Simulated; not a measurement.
A self-consistent single point of a (110) slab of ZnS (cut from a parent of space group no. 216; 12 atoms in the cell) with the unnamed code.

Level of theory: PBE (plane waves, PAW; the unnamed code).

The change in words: vacuum of 8 angstrom (first run: 14 Å). Reference geometry:
```
CELL_PARAMETERS angstrom
      5.43705     0.00000     0.00000
      0.00000     3.84457     0.00000
      0.00000     0.00000    23.61141
ATOMIC_POSITIONS crystal
  S  0.25000 0.25000 0.29647
  S  0.75000 0.75000 0.37788
  S  0.25000 0.25000 0.45930
  S  0.75000 0.75000 0.54071
  S  0.25000 0.25000 0.62212
  S  0.75000 0.75000 0.70353
  Zn 0.00000 0.25000 0.37788
  Zn 0.50000 0.75000 0.29647
  Zn 0.00000 0.25000 0.54071
  Zn 0.50000 0.75000 0.45930
  Zn 0.00000 0.25000 0.70353
  Zn 0.50000 0.75000 0.62212
```

Reference input (self-consistent single point, DFT, PBE, plane waves, default PAW files): basis.ecutwfc = 420 eV; kpoints.mp_grid.grid = 3 5 1; hamiltonian.xc = pbe; hamiltonian.pseudopotentials = {kind: paw} (the program's default PAW files); scf.occupations.method = fermi_dirac; scf.occupations.width = 0.02 eV. This run's input differs from it in these lines:

Unnamed-code input:
```diff
@@ -4,16 +4,16 @@
     - [0.000000, 3.844575, 0.000000]
-    - [0.000000, 0.000000, 23.611411]
+    - [0.000000, 0.000000, 17.611403]
   atoms:
-    - { symbol: S, position_ang: [1.359263, 0.961144, 7.000004] }
-    - { symbol: S, position_ang: [4.077788, 2.883431, 8.922304] }
-    - { symbol: S, position_ang: [1.359263, 0.961144, 10.844603] }
-    - { symbol: S, position_ang: [4.077788, 2.883431, 12.766926] }
-    - { symbol: S, position_ang: [1.359263, 0.961144, 14.689107] }
-    - { symbol: S, position_ang: [4.077788, 2.883431, 16.611407] }
-    - { symbol: Zn, position_ang: [0.000000, 0.961144, 8.922304] }
-    - { symbol: Zn, position_ang: [2.718525, 2.883431, 7.000004] }
-    - { symbol: Zn, position_ang: [0.000000, 0.961144, 12.766926] }
-    - { symbol: Zn, position_ang: [2.718525, 2.883431, 10.844603] }
-    - { symbol: Zn, position_ang: [0.000000, 0.961144, 16.611407] }
-    - { symbol: Zn, position_ang: [2.718525, 2.883431, 14.689107] }
+    - { symbol: S, position_ang: [1.359263, 0.961144, 4.000008] }
+    - { symbol: S, position_ang: [4.077788, 2.883431, 5.922292] }
+    - { symbol: S, position_ang: [1.359263, 0.961144, 7.844594] }
+    - { symbol: S, position_ang: [4.077788, 2.883431, 9.766914] }
+    - { symbol: S, position_ang: [1.359263, 0.961144, 11.689111] }
+    - { symbol: S, position_ang: [4.077788, 2.883431, 13.611395] }
+    - { symbol: Zn, position_ang: [0.000000, 0.961144, 5.922292] }
+    - { symbol: Zn, position_ang: [2.718525, 2.883431, 4.000008] }
+    - { symbol: Zn, position_ang: [0.000000, 0.961144, 9.766914] }
+    - { symbol: Zn, position_ang: [2.718525, 2.883431, 7.844594] }
+    - { symbol: Zn, position_ang: [0.000000, 0.961144, 13.611395] }
+    - { symbol: Zn, position_ang: [2.718525, 2.883431, 11.689111] }
 basis:
```

The program printed (abridged):

```
SCF iter   1: F=—  HF=-25334.360932 eV  |F-HF|=—  |Δ(HF+E_count)|=         —  Δρ=1.01e-3  dr2=2.39e-2  ethr=1.77e-3  ⟨swp⟩=7.5  Hψ=1819  notcnv=0  defer=9
all-band conjugate gradients solve this SCF's bands
preconditioner: auto → Resta (q_TF=auto, 2.224 Å⁻¹)
SCF iter   2: F=—  HF=-25334.357810 eV  |F-HF|=—  |Δ(HF+E_count)|=   3.12e-3  Δρ=4.52e-4  dr2=2.59e-3  ethr=2.21e-5  ⟨swp⟩=2.7  Hψ=734  notcnv=0  defer=38
   [... lines left out ...]
SCF iter   5: F=—  HF=-25334.357812 eV  |F-HF|=—  |Δ(HF+E_count)|=   4.80e-5  Δρ=4.00e-5  dr2=9.20e-6  ethr=7.74e-8  ⟨swp⟩=2.0  Hψ=645  notcnv=0  defer=38
SCF iter   6: F=—  HF=-25334.357817 eV  |F-HF|=—  |Δ(HF+E_count)|=   5.44e-6  Δρ=1.56e-5  dr2=1.24e-6  ethr=8.52e-9  ⟨swp⟩=2.0  Hψ=658  notcnv=0  defer=38
SCF iter   7: F=—  HF=-25334.357819 eV  |F-HF|=—  |Δ(HF+E_count)|=   1.18e-6  Δρ=1.27e-5  dr2=3.93e-7  ethr=1.15e-9  ⟨swp⟩=2.0  Hψ=656  notcnv=0  defer=38
SCF iter   8: F=-25334.357819 eV  HF=-25334.357819 eV  |F-HF|=4.31e-8  |Δ(HF+E_count)|=   1.20e-7  Δρ=4.14e-6  dr2=5.32e-8  ethr=9.26e-11  ⟨swp⟩=12.5  Hψ=2218  notcnv=0
SCF 1 converged in 8 iterations: F = -25334.357819 eV  dr2 = 5.32e-8
Free energy (F): -25334.357819 eV
Internal energy: -25334.357819 eV  (E = F + TS)
E sigma→0 (E₀):  -25334.357819 eV
Fermi energy:    2.550082 eV
--- Forces (eV/Å), atoms counted from 1 ---
  atom   1  S      0.68084139    -0.00000000    -0.83549331
  atom   2  S      0.34913555     0.00000000    -0.37271766
  atom   3  S      0.02451229     0.00000000     0.16046005
  atom   4  S      0.02451229     0.00000000    -0.16046005
  atom   5  S      0.34913555     0.00000000     0.37271766
  atom   6  S      0.68084139    -0.00000000     0.83549331
  atom   7  Zn     0.22734676    -0.00000000    -0.06912537
  atom   8  Zn    -1.19259898     0.00000000     1.11889032
  atom   9  Zn    -0.08923928    -0.00000000    -0.06432892
   [... lines left out ...]
  atom  12  Zn     0.22734676    -0.00000000     0.06912537
--- Stress (GPa, compression-positive) ---
       -1.130008       0.000000       0.000000
        0.000000      -1.019605      -0.000000
        0.000000      -0.000000      -0.269989
  P = ⅓ Tr σ = -0.8065 GPa (-8.065 kbar)
  The stress holds the Pulay correction. Without it, at fixed plane waves, as pw.x and ABINIT print it: P = -0.8463 GPa
```

The run converged in 8 iterations. Against the reference run the free energy stays essentially unchanged (within 1 meV/atom), the largest force hardly changes (1.636 to 1.635 eV/Å) and the gap on the mesh goes from 1.591 to 1.578 eV.

The starting cell has typed, rounded lattice constants, without a prior relaxation at this level. The slab is cut from that crystal, and its faces are unrelaxed. Its lattice was rescaled by up to half a per cent. Spin polarisation is off, though cut faces can carry moments; a gap of a slab can lie between surface states. Forces in this geometry exceed 1 eV/Å.
